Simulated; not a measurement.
Consider interstitial Cu in hexagonal WC, neutral cell. Level of theory: PBE, PAW (plane waves to 420 eV).

Cell of 54 host sites held at the relaxed PBE lattice; a 3×3×3 k-point mesh shifted by half a step along c; Fermi-Dirac width 0.10 eV, spin-restricted; finite-size errors left in. Energies are static. Spin-orbit coupling is left out. Sites that were not tried may lie lower.

Barriers: single points on a 4×4×4 k-point mesh shifted by half a step along c at the bands' geometries.

The step: Cu moves alone to another site. Atoms about the jump, Cartesian Å from the middle of the jump, before and after:

```tsv
atom	x0	y0	z0	x1	y1	z1
Cu1	0.00	0.00	-1.42	0.00	0.00	1.42
W2	0.00	1.80	0.07	0.00	1.80	-0.07
W3	1.56	-0.90	0.07	1.56	-0.90	-0.07
W4	-1.56	-0.90	0.07	-1.56	-0.90	-0.07
C5	1.47	0.85	1.43	1.60	0.92	1.42
C6	1.60	0.92	-1.42	1.47	0.85	-1.43
C7	-1.47	0.85	1.43	-1.60	0.92	1.42
C8	-1.60	0.92	-1.42	-1.47	0.85	-1.43
C9	0.00	-1.84	-1.42	0.00	-1.70	-1.43
C10	0.00	-1.70	1.43	0.00	-1.84	1.42
```

Give the saddle-point geometry and the barrier.


| atom | x | y | z |
|---|---|---|---|
| Cu1 | 0.00 | 0.00 | 0.00 |
| W2 | 0.00 | 2.06 | 0.00 |
| W3 | 1.78 | -1.03 | 0.00 |
| W4 | -1.78 | -1.03 | 0.00 |
| C5 | 1.49 | 0.86 | 1.42 |
| C6 | 1.49 | 0.86 | -1.43 |
| C7 | -1.48 | 0.86 | 1.42 |
| C8 | -1.48 | 0.86 | -1.43 |
| C9 | 0.00 | -1.71 | -1.43 |
| C10 | 0.00 | -1.71 | 1.42 |
It lies 5.92 eV above the start and 5.92 eV above the end. The saddle point's order was not checked, and it lies on a symmetry element of the cell, where a band can be held.
